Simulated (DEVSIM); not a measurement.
Structure: TiN/La2O3/p-Ge capacitor, at 300 K.

```csv
layer (left to right),material,thickness (nm),Na (cm⁻³)
1,La2O3,2.60,-
2,Ge,1000,3.3e17
```

Metal gate on the left, work function 4.7 eV. Fixed charge at the semiconductor interface 8.6e11 cm⁻² (in units of +e); interface traps 5.5e10 cm⁻² eV⁻¹, uniform in energy, neutral level at 0.3 of the gap above the valence band.

The device is made up for the run: typed textbook-type constants, with dimensions and the other settings drawn at random. Values at 300 K.

```csv
parameter,La2O3,Ge
gap (eV),5.8,0.664
affinity (eV),1.8,4
permittivity,27,16
Nc (cm⁻³),-,1.04e19
Nv (cm⁻³),-,6e18
```

Simulated with DEVSIM: 1D Poisson equation in equilibrium, Boltzmann statistics, complete ionisation; no quantum confinement or tunnelling. Metal contacts follow the ideal Schottky-Mott rule: no Fermi-level pinning, no interface dipoles.

Base results: minimum of the low-frequency capacitance (μF/cm²) 0.321; threshold voltage (band bending 2φF) (V) 0.63; capacitance of the dielectric stack (μF/cm²) 9.19; flat-band voltage (V) 0.10.

Q: What follows from this one change: fixed charge 8.6e+11 → -1.114e+13 cm^-2?

A: minimum of the low-frequency capacitance little changed (0.319 μF/cm²); threshold voltage (band bending 2φF) 0.63 → 0.84 V; capacitance of the dielectric stack little changed (9.19 μF/cm²); flat-band voltage 0.10 → 0.31 V.

Q: What follows from this one change: La2O3 thickness 0.0026 → 0.001 μm?

A: minimum of the low-frequency capacitance 0.321 → 0.330 μF/cm²; threshold voltage (band bending 2φF) little changed (0.62 V); capacitance of the dielectric stack 9.19 → 23.9 μF/cm²; flat-band voltage little changed (0.11 V).

Q: What follows from this one change: substrate doping 3.3e+17 → 6.6e+16 cm^-3?

A: minimum of the low-frequency capacitance 0.321 → 0.169 μF/cm²; threshold voltage (band bending 2φF) 0.63 → 0.57 V; capacitance of the dielectric stack little changed (9.19 μF/cm²); flat-band voltage 0.10 → 0.14 V.

Q: What follows from this one change: interface trap density 5.5e+10 → 3e+11 cm^-2 eV^-1?

A: minimum of the low-frequency capacitance 0.321 → 0.357 μF/cm²; threshold voltage (band bending 2φF) little changed (0.63 V); capacitance of the dielectric stack little changed (9.19 μF/cm²); flat-band voltage little changed (0.10 V).
